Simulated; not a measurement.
Substrate model: C(111) 1x1 surface, 12 top atoms, 3 bilayers, bottom bilayer H-capped and fixed, every top atom capped by H; cell 7.5 x 8.7 Å; about 5 Å thick over the host's atoms, 36 atoms held. All values below come from PBE-D3(BJ) (plane waves to 420 eV, PAW). k mesh 2 x 1 x 1. The slab states were run without spin polarisation. Results hold for this slab, coverage and mesh. All energies are electronic energies at 0 K, without vibrations. Each state was relaxed from one prepared geometry.

One BH3 a cell is brought to C(111):H. Relaxed result near the molecule:

| atom | x (Å) | y (Å) | z (Å) |
|---|---|---|---|
| H(15) | 1.255 | 2.173 | 7.818 |
| H(30) | -0.003 | 4.352 | 7.818 |
| H(31) | 1.257 | 6.534 | 7.818 |
| H(47) | 3.775 | 2.173 | 7.818 |
| C(48) | 2.515 | 4.353 | 6.685 |
| H(62) | 2.515 | 4.353 | 7.832 |
| H(63) | 3.773 | 6.534 | 7.818 |
| H(94) | 5.034 | 4.352 | 7.818 |
| B(a0) | 2.515 | 4.354 | 9.503 |
| H(a1) | 2.488 | 3.157 | 9.593 |
| H(a2) | 3.566 | 4.928 | 9.592 |
| H(a3) | 1.493 | 4.976 | 9.593 |

What is the adsorption energy against the free BH3 and the slab before, and how much of it is dispersion?

-0.40 eV (negative: bound); the D3 term gives -0.25 eV of it. Its closest contacts to the rest of the cell: B(a0)...H(62) 1.67 Å, H(a1)...H(62) 2.13 Å, H(a2)...H(62) 2.13 Å.

Here BH3 is the monomer.
